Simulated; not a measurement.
Consider PbSe in the rock salt structure (space group Fm-3m, No. 225; a = 6.218 Å). Axes: x, y, z lie along the cube axes.

The values are results of DFT with PBE, PAW potentials and a 420 eV plane-wave cutoff, no spin-orbit coupling, not measurements.

Now apply this change: the cell is compressed by 4.33 % along y with no lateral relaxation, atoms relaxed at fixed cell.

Task: Predict the stress tensor and what it implies for the stiffness.

Result: Stress of the strained cell less that of the base (GPa, compression positive):
```
   0.55    0.00    0.00
   0.00    6.64    0.00
   0.00    0.00    0.55
```

Then −Δσ_ii/ε with ε = -0.0433 gives secant stiffness values (nonlinear terms included at this strain): C22 ≈ 153 GPa, C12 ≈ 13 GPa and C23 ≈ 13 GPa.

As a check, the harmonic strain energy −½ V₀ Δσ:ε is 27 meV/atom; the computed energy rise is 25 meV/atom.

Whether these cells are dynamically stable was not tested.
